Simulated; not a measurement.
Start of a relaxation of (AlN)7/(GaN)11 zinc blende (111) superlattice on GaN (AlN and GaN held in this type, which need not be the stable form):

```xyz
36
Lattice="3.2163 0.0000 0.0000 -1.6082 2.7854 0.0000 0.0000 0.0000 46.2400" Properties=species:S:1:pos:R:3 pbc="T T T"
Al     0.0000     0.0000     0.0000
N      0.0000     0.0000     1.8592
Al     0.0000     1.8570     2.4789
N      0.0000     1.8570     4.3381
Al     1.6082     0.9285     4.9579
N      1.6082     0.9285     6.8171
Al     0.0000     0.0000     7.4368
N      0.0000     0.0000     9.2960
Al     0.0000     1.8570     9.9158
N      0.0000     1.8570    11.7750
Al     1.6082     0.9285    12.3947
N      1.6082     0.9285    14.2539
Al     0.0000     0.0000    14.8737
N      0.0000     0.0000    16.7329
Ga     0.0000     1.8570    17.3894
N      0.0000     1.8570    19.3590
Ga     1.6082     0.9285    20.0155
N      1.6082     0.9285    21.9851
Ga     0.0000     0.0000    22.6416
N      0.0000     0.0000    24.6112
Ga     0.0000     1.8570    25.2678
N      0.0000     1.8570    27.2374
Ga     1.6082     0.9285    27.8939
N      1.6082     0.9285    29.8635
Ga     0.0000     0.0000    30.5200
N      0.0000     0.0000    32.4896
Ga     0.0000     1.8570    33.1461
N      0.0000     1.8570    35.1157
Ga     1.6082     0.9285    35.7723
N      1.6082     0.9285    37.7419
Ga     0.0000     0.0000    38.3984
N      0.0000     0.0000    40.3680
Ga     0.0000     1.8570    41.0245
N      0.0000     1.8570    42.9941
Ga     1.6082     0.9285    43.6506
N      1.6082     0.9285    45.6202
```

Level of theory: PBE (plane waves to 420 eV, PAW). No spin–orbit coupling. Its k-point mesh 9×9×1, Fermi–Dirac width 0.01 eV.

Held fixed: cell quantities a, b, angles; free forces relaxed under 0.02 eV/Å.

### Question
What does it relax into, and how much energy is released?

### Answer
The energy falls by 0.119 eV, and the end has space group P3m1, which the start had and the run cannot lower.

```xyz
36
Lattice="3.2163 0.0000 0.0000 -1.6082 2.7854 0.0000 0.0000 0.0000 46.4781" Properties=species:S:1:pos:R:3 pbc="T T T"
Al     0.0000     0.0000    -0.0909
N      0.0000     0.0000     1.8192
Al     0.0000     1.8569     2.4244
N      0.0000     1.8569     4.3337
Al     1.6082     0.9285     4.9386
N      1.6082     0.9285     6.8479
Al     0.0000     0.0000     7.4528
N      0.0000     0.0000     9.3620
Al     0.0000     1.8569     9.9670
N      0.0000     1.8569    11.8761
Al     1.6082     0.9285    12.4814
N      1.6082     0.9285    14.3909
Al     0.0000     0.0000    14.9907
N      0.0000     0.0000    16.8900
Ga     0.0000     1.8569    17.5572
N      0.0000     1.8569    19.5265
Ga     1.6082     0.9285    20.1806
N      1.6082     0.9285    22.1515
Ga     0.0000     0.0000    22.8062
N      0.0000     0.0000    24.7772
Ga     0.0000     1.8569    25.4318
N      0.0000     1.8569    27.4028
Ga     1.6082     0.9285    28.0574
N      1.6082     0.9285    30.0284
Ga     0.0000     0.0000    30.6829
N      0.0000     0.0000    32.6539
Ga     0.0000     1.8569    33.3084
N      0.0000     1.8569    35.2794
Ga     1.6082     0.9285    35.9339
N      1.6082     0.9285    37.9048
Ga     0.0000     0.0000    38.5592
N      0.0000     0.0000    40.5303
Ga     0.0000     1.8569    41.1844
N      0.0000     1.8569    43.1547
Ga     1.6082     0.9285    43.8154
N      1.6082     0.9285    45.7983
```
